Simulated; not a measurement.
```yaml
crystal:
  lattice:
    - [4.98656, 4.98656, 0.00000]
    - [-4.97530, 4.97530, 0.00000]
    - [0.00000, 0.00000, 6.71158]
  atoms:
    - { symbol: Zr, position: [0.00000, 0.00000, 0.00411] }
    - { symbol: Zr, position: [0.00000, 0.00000, 0.49589] }
    - { symbol: Pb, position: [0.50000, 0.50000, 0.00304] }
    - { symbol: Pb, position: [0.50000, 0.50000, 0.49696] }
    - { symbol: Zr, position: [0.50000, 0.00000, 0.25000] }
    - { symbol: Pb, position: [0.50000, 0.00000, 0.75000] }
    - { symbol: Zr, position: [0.00000, 0.50000, 0.25000] }
    - { symbol: Pb, position: [0.00000, 0.50000, 0.75000] }
    - { symbol: O, position: [0.30204, 0.00000, 0.00999] }
    - { symbol: O, position: [0.30204, 0.00000, 0.49001] }
    - { symbol: O, position: [0.80917, 0.50000, 0.01016] }
    - { symbol: O, position: [0.80917, 0.50000, 0.48984] }
    - { symbol: O, position: [0.50000, 0.29840, 0.25000] }
    - { symbol: O, position: [0.50000, 0.30598, 0.75000] }
    - { symbol: O, position: [0.00000, 0.80798, 0.25000] }
    - { symbol: O, position: [0.00000, 0.81422, 0.75000] }
    - { symbol: O, position: [0.50000, 0.70160, 0.25000] }
    - { symbol: O, position: [0.50000, 0.69402, 0.75000] }
    - { symbol: O, position: [0.00000, 0.19202, 0.25000] }
    - { symbol: O, position: [0.00000, 0.18578, 0.75000] }
    - { symbol: O, position: [0.69796, 0.00000, 0.00999] }
    - { symbol: O, position: [0.69796, 0.00000, 0.49001] }
    - { symbol: O, position: [0.19083, 0.50000, 0.01016] }
    - { symbol: O, position: [0.19083, 0.50000, 0.48984] }
```

Computed with PBE (plane waves to 420 eV, PAW). No spin–orbit coupling; with elements this heavy it can move edges by tenths of an eV. Its k-point mesh 4×4×4, Fermi–Dirac width 0.01 eV.

Give the composition and order of this alloy cell, and its volume, bond lengths and gap.

A 24-atom cell of (Pb,Zr)O2 started in the rutile structure, site fractions Pb 0.500, Zr 0.500, short-range order 0.00 among the nearest mixed sites of the first mixed sublattice (0 is random, a negative value favours unlike neighbours), space group Pmmm at the end, an ordered arrangement that its symmetry holds.
volume per atom: 13.88 Å³
O–Zr bonds (within 1.22 times the sum of covalent radii): 2.129 Å on average, from 2.098 to 2.167 (24)
O–Pb bonds (within 1.22 times the sum of covalent radii): 2.194 Å on average, from 2.153 to 2.235 (24)
PBE gap over the mesh and listed points off it: 0.55 eV
